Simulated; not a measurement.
Starting geometry of a relaxation of a model of amorphous Si25O58 on polar orthorhombic HfO2 (001), as a machine-learned potential (CHGNet) left it. It is a model cell: composition and starting density were chosen by hand.

```
CELL_PARAMETERS angstrom
     10.58774     0.00000     0.00000
      0.00000    10.13816     0.00000
      0.00000     0.00000    22.56022
ATOMIC_POSITIONS crystal
  Hf 0.26761 0.39090 0.05253
  Hf 0.02107 0.15724 0.04399
  Hf 0.26388 0.87969 0.05005
  Hf 0.01456 0.63164 0.05152
  Hf 0.78059 0.34373 0.04249
  Hf 0.52873 0.11917 0.04116
  Hf 0.76610 0.85606 0.05039
  Hf 0.52551 0.61413 0.04683
  Hf 0.48615 0.35844 0.15551
  Hf 0.23349 0.14083 0.15524
  Hf 0.48467 0.86516 0.15549
  Hf 0.22356 0.63553 0.15936
  Hf 0.97525 0.37142 0.15629
  Hf 0.73313 0.13198 0.15831
  Hf 0.98470 0.87447 0.15900
  Hf 0.73532 0.63029 0.16253
  Hf 0.27228 0.37186 0.26570
  Hf 0.01953 0.14477 0.26534
  Hf 0.26718 0.87668 0.26795
  Hf 0.00785 0.63452 0.27322
  Hf 0.76740 0.37147 0.27175
  Hf 0.51924 0.13385 0.27264
  Hf 0.76314 0.87273 0.27238
  Hf 0.51299 0.64050 0.27183
  Hf 0.48756 0.37581 0.38308
  Hf 0.23272 0.16837 0.38057
  Hf 0.46995 0.90060 0.38968
  Hf 0.23026 0.63630 0.36923
  Hf 0.98192 0.35633 0.38422
  Hf 0.75056 0.14241 0.38692
  Hf 0.99132 0.89531 0.37151
  Hf 0.72830 0.63451 0.37964
  O  0.42874 0.46331 0.02077
  O  0.14472 0.01776 0.00066
  O  0.40147 0.98660 0.01760
  O  0.19015 0.56133 0.04429
  O  0.94220 0.45323 0.04311
  O  0.66888 0.00218 0.02417
  O  0.93404 0.95268 0.03163
  O  0.69290 0.50611 0.00541
  O  0.12731 0.27794 0.10092
  O  0.38120 0.23325 0.09438
  O  0.13005 0.77771 0.10576
  O  0.38834 0.73720 0.08563
  O  0.63387 0.26250 0.09669
  O  0.88110 0.22040 0.10519
  O  0.63260 0.75949 0.10250
  O  0.88308 0.72710 0.10771
  O  0.31453 0.46116 0.13993
  O  0.07211 0.03908 0.12496
  O  0.31356 0.96299 0.13010
  O  0.05673 0.54743 0.14185
  O  0.80314 0.45676 0.13548
  O  0.56236 0.03607 0.13042
  O  0.80937 0.95674 0.13395
  O  0.56623 0.53067 0.12757
  O  0.12114 0.27744 0.21029
  O  0.37036 0.23298 0.21097
  O  0.11270 0.77062 0.21696
  O  0.36341 0.73968 0.20884
  O  0.61655 0.27062 0.21529
  O  0.86646 0.23477 0.21419
  O  0.61245 0.77309 0.21625
  O  0.86231 0.73277 0.22053
  O  0.43857 0.47108 0.24160
  O  0.18596 0.04133 0.23498
  O  0.43546 0.96923 0.24104
  O  0.18758 0.54954 0.24955
  O  0.93405 0.46590 0.24155
  O  0.68411 0.03909 0.24110
  O  0.93848 0.96852 0.24052
  O  0.68302 0.54158 0.24336
  O  0.13612 0.28522 0.31974
  O  0.38205 0.23859 0.32475
  O  0.12802 0.78366 0.32698
  O  0.37601 0.74211 0.32489
  O  0.63302 0.28382 0.33436
  O  0.88885 0.23541 0.32350
  O  0.63174 0.78707 0.33461
  O  0.87881 0.73777 0.33528
  O  0.32364 0.46647 0.35589
  O  0.08044 0.05399 0.34413
  O  0.31417 0.97877 0.35301
  O  0.06266 0.54338 0.35719
  O  0.81919 0.47963 0.34768
  O  0.57470 0.04934 0.35415
  O  0.83074 0.98389 0.34447
  O  0.56498 0.54624 0.35047
  Si 0.86309 0.97012 0.66006
  Si 0.35997 0.78970 0.61387
  Si 0.88653 0.98280 0.49783
  Si 0.16195 0.26694 0.91917
  Si 0.27533 0.24866 0.75378
  Si 0.25821 0.23571 0.61237
  Si 0.97832 0.94952 0.77238
  Si 0.07337 0.41920 0.81762
  Si 0.79035 0.70406 0.53247
  Si 0.03384 0.91086 0.97866
  Si 0.58784 0.37107 0.52528
  Si 0.42533 0.14801 0.49861
  Si 0.35541 0.50528 0.57841
  Si 0.73763 0.62841 0.96098
  Si 0.12016 0.87407 0.67573
  Si 0.83282 0.45209 0.59415
  Si 0.34054 0.71279 0.48695
  Si 0.77475 0.46591 0.84192
  Si 0.97060 0.19004 0.59661
  Si 0.92381 0.08072 0.88643
  Si 0.76415 0.57373 0.71531
  Si 0.39009 0.19848 0.84212
  Si 0.03356 0.67924 0.75922
  Si 0.65202 0.21145 0.90282
  Si 0.64054 0.78890 0.63566
  O  0.33959 0.15717 0.56036
  O  0.49499 0.83748 0.64023
  O  0.85712 0.84712 0.53393
  O  0.25408 0.88703 0.64264
  O  0.10847 0.77365 0.98957
  O  0.69003 0.34874 0.86956
  O  0.65986 0.71215 0.57212
  O  0.88164 0.12826 0.64941
  O  0.32736 0.56085 0.51150
  O  0.03712 0.17965 0.90594
  O  0.31075 0.10971 0.79164
  O  0.11919 0.16996 0.61158
  O  0.71289 0.51359 0.77862
  O  0.99235 0.89432 0.63503
  O  0.30008 0.20633 0.90173
  O  0.10202 0.98047 0.73038
  O  0.61206 0.23476 0.97251
  O  0.76477 0.02378 0.45775
  O  0.34683 0.62929 0.62508
  O  0.10770 0.56728 0.79599
  O  0.91901 0.41223 0.82824
  O  0.76067 0.66354 0.46377
  O  0.72904 0.92022 0.63391
  O  0.12306 0.72639 0.70478
  O  0.94908 0.06904 0.81612
  O  0.67342 0.69384 0.69247
  O  0.00111 0.80448 0.80289
  O  0.16086 0.28611 0.99101
  O  0.11203 0.26499 0.43144
  O  0.72809 0.39040 0.55022
  O  0.90560 0.62514 0.72898
  O  0.96231 0.93833 0.91678
  O  0.56086 0.21183 0.51882
  O  0.30415 0.23204 0.68310
  O  0.76834 0.58550 0.89266
  O  0.83873 0.28309 0.43036
  O  0.14178 0.40387 0.88239
  O  0.94963 0.34863 0.59324
  O  0.44098 0.00656 0.46550
  O  0.21370 0.72830 0.44518
  O  0.87916 0.59354 0.56598
  O  0.25328 0.39269 0.59577
  O  0.85301 0.93895 0.73064
  O  0.56826 0.43077 0.45853
  O  0.37229 0.24218 0.44213
  O  0.77459 0.11274 0.89555
  O  0.34508 0.81280 0.54279
  O  0.13377 0.31255 0.76925
  O  0.93343 0.10630 0.53780
  O  0.45910 0.73650 0.44193
  O  0.85811 0.70562 0.99186
  O  0.61843 0.72692 0.97873
  O  0.38146 0.33117 0.79694
  O  0.49511 0.43813 0.57539
  O  0.77547 0.46621 0.66156
  O  0.88066 0.22004 0.99441
  O  0.00414 0.93792 0.45434
  O  0.52975 0.15387 0.86458
```

Computed with PBE, scalar-relativistic without spin-orbit coupling (plane waves to 420 eV, PAW). Sampling: the zone centre alone; Fermi-Dirac width 0.05 eV; no spin polarisation. The cell may change along c alone.

Neighbours within Hf-Hf 3.34 Å, Hf-O 2.70 Å, Hf-Si 2.89 Å, O-O 1.58 Å, O-Si 1.90 Å, Si-Si 2.60 Å count as bonded. Two cations that share two anions don't count as bonded, nor two that share one unless they lie closer than Hf-Hf 3.25 Å, Hf-Si 2.81 Å, Si-Si 2.38 Å.

### Question
What does the relaxation do?

### Answer
The energy falls by 3 meV/atom in 13 steps, and the largest force component goes from 0.37 to 0.015 eV/Å. The run converged. The volume changes by +0.1 %, to 2423.8 Å³ (the energy change holds a step of up to some meV/atom where a fresh plane-wave basis is taken at the new cell). Stress components of up to 1.4 GPa stay. Mean coordination at one set of cut-offs (metal atoms count anions alone where O, N, F or Cl are present; crystal and film together): Hf 6.53 to 6.59, O 2.71 to 2.73, Si 4.00 to 4.00.

### Question
Which 6 atoms move most, and how (Å, apart from the cell's own change and a common shift)?

### Answer

```json
[
 {"atom": "O36", "dx": "0.08", "dy": "0.14", "dz": "0.31"},
 {"atom": "O153", "dx": "0.28", "dy": "0.04", "dz": "-0.08"},
 {"atom": "O163", "dx": "0.28", "dy": "-0.01", "dz": "0.01"},
 {"atom": "O52", "dx": "-0.03", "dy": "0.14", "dz": "0.22"},
 {"atom": "O117", "dx": "-0.13", "dy": "-0.13", "dz": "-0.19"},
 {"atom": "Si105", "dx": "0.24", "dy": "-0.05", "dz": "-0.06"}
]
```
